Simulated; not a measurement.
A structure of Zr-slab on hBN (a run towards one local minimum of the spacing) (layers strained to one cell) off equilibrium:

```
CELL_PARAMETERS angstrom
      6.63771     0.00000     0.00000
     -3.31885     5.74843     0.00000
      0.00000     0.00000    28.78000
ATOMIC_POSITIONS crystal
  B  0.19048 0.23809 0.33009
  B  0.33333 0.66667 0.33009
  B  0.47619 0.09524 0.33009
  B  0.61905 0.52381 0.33009
  B  0.76190 0.95238 0.33009
  B  0.90476 0.38095 0.33009
  B  0.04762 0.80952 0.33009
  N  0.23810 0.04762 0.33009
  N  0.38095 0.47619 0.33009
  N  0.52381 0.90476 0.33009
  N  0.66667 0.33333 0.33009
  N  0.80952 0.76190 0.33009
  N  0.95238 0.19048 0.33009
  N  0.09524 0.61905 0.33009
  Zr 0.16667 0.33333 0.40306
  Zr 0.16667 0.83333 0.40306
  Zr 0.66667 0.33333 0.40306
  Zr 0.66667 0.83333 0.40306
  Zr 0.33333 0.16667 0.49201
  Zr 0.33333 0.66667 0.49201
  Zr 0.83333 0.16667 0.49201
  Zr 0.83333 0.66667 0.49201
  Zr 0.16667 0.33333 0.58096
  Zr 0.16667 0.83333 0.58096
  Zr 0.66667 0.33333 0.58096
  Zr 0.66667 0.83333 0.58096
  Zr 0.33333 0.16667 0.66991
  Zr 0.33333 0.66667 0.66991
  Zr 0.83333 0.16667 0.66991
  Zr 0.83333 0.66667 0.66991
```

Method: PBE+D3(BJ) (plane waves to 420 eV, PAW). Spin–orbit coupling is left out. Its k-point mesh 6×6×1, Fermi–Dirac width 0.05 eV. A dipole correction is on.

Task: What forces act on the atoms (eV/Å, in the order given)?

Result: 
```json
[
 {"atom": "B1", "Fx": "0.147", "Fy": "-0.406", "Fz": "-1.871"},
 {"atom": "B2", "Fx": "0.000", "Fy": "0.000", "Fz": "0.914"},
 {"atom": "B3", "Fx": "-0.316", "Fy": "-0.356", "Fz": "0.878"},
 {"atom": "B4", "Fx": "-0.150", "Fy": "0.452", "Fz": "0.878"},
 {"atom": "B5", "Fx": "0.278", "Fy": "0.331", "Fz": "-1.871"},
 {"atom": "B6", "Fx": "0.467", "Fy": "-0.096", "Fz": "0.878"},
 {"atom": "B7", "Fx": "-0.425", "Fy": "0.076", "Fz": "-1.871"},
 {"atom": "N8", "Fx": "0.147", "Fy": "-0.527", "Fz": "-0.823"},
 {"atom": "N9", "Fx": "-0.704", "Fy": "-0.602", "Fz": "-1.070"},
 {"atom": "N10", "Fx": "0.873", "Fy": "-0.309", "Fz": "-1.070"},
 {"atom": "N11", "Fx": "0.000", "Fy": "0.000", "Fz": "-2.980"},
 {"atom": "N12", "Fx": "-0.530", "Fy": "0.136", "Fz": "-0.823"},
 {"atom": "N13", "Fx": "0.383", "Fy": "0.391", "Fz": "-0.823"},
 {"atom": "N14", "Fx": "-0.169", "Fy": "0.910", "Fz": "-1.070"},
 {"atom": "Zr15", "Fx": "-0.588", "Fy": "0.808", "Fz": "2.207"},
 {"atom": "Zr16", "Fx": "0.994", "Fy": "0.105", "Fz": "2.207"},
 {"atom": "Zr17", "Fx": "0.000", "Fy": "0.000", "Fz": "4.833"},
 {"atom": "Zr18", "Fx": "-0.406", "Fy": "-0.913", "Fz": "2.207"},
 {"atom": "Zr19", "Fx": "-0.015", "Fy": "-0.213", "Fz": "0.060"},
 {"atom": "Zr20", "Fx": "0.000", "Fy": "0.000", "Fz": "-0.203"},
 {"atom": "Zr21", "Fx": "0.192", "Fy": "0.094", "Fz": "0.060"},
 {"atom": "Zr22", "Fx": "-0.177", "Fy": "0.119", "Fz": "0.060"},
 {"atom": "Zr23", "Fx": "-0.016", "Fy": "-0.007", "Fz": "0.578"},
 {"atom": "Zr24", "Fx": "0.002", "Fy": "0.017", "Fz": "0.578"},
 {"atom": "Zr25", "Fx": "0.000", "Fy": "0.000", "Fz": "0.567"},
 {"atom": "Zr26", "Fx": "0.014", "Fy": "-0.010", "Fz": "0.578"},
 {"atom": "Zr27", "Fx": "0.008", "Fy": "0.003", "Fz": "-0.748"},
 {"atom": "Zr28", "Fx": "0.000", "Fy": "0.000", "Fz": "-0.770"},
 {"atom": "Zr29", "Fx": "-0.006", "Fy": "0.005", "Fz": "-0.748"},
 {"atom": "Zr30", "Fx": "-0.001", "Fy": "-0.008", "Fz": "-0.748"}
]
```
